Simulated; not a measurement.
A geometry from early in the relaxation of the (0001) surface of hcp Ru in its 1x1 cell, outermost plane spacing 2.15 Å in the ideal cut.

```xyz
6
Lattice="2.7214 0.0000 0.0000 -1.3607 2.3568 0.0000 0.0000 0.0000 27.0000" Properties=species:S:1:pos:R:3 pbc="T T T"
Ru     1.3607     0.7856     8.2689
Ru     0.0000     1.5712    10.2764
Ru     1.3607     0.7856    12.4138
Ru     0.0000     1.5712    14.5862
Ru     1.3607     0.7856    16.7236
Ru     0.0000     1.5712    18.7311
```

Slab: 6 atoms, 10.7 Å thick at the start; k 16x16x1, smearing 0.1 eV, dipole-corrected; one frame; start symmetry kept, larger cells not searched; no spin, no spin-orbit, no U.

Q: Which of the free atoms feel forces over three tenths of the largest with PBE, and what are they?

A: 

```json
[
 {"atom": "Ru1", "Fx (eV/Å)": "0.00", "Fy": "0.00", "Fz": "-0.64"},
 {"atom": "Ru6", "Fx (eV/Å)": "0.00", "Fy": "0.00", "Fz": "0.64"},
 {"atom": "Ru2", "Fx (eV/Å)": "0.00", "Fy": "0.00", "Fz": "0.45"},
 {"atom": "Ru5", "Fx (eV/Å)": "0.00", "Fy": "0.00", "Fz": "-0.45"}
]
```
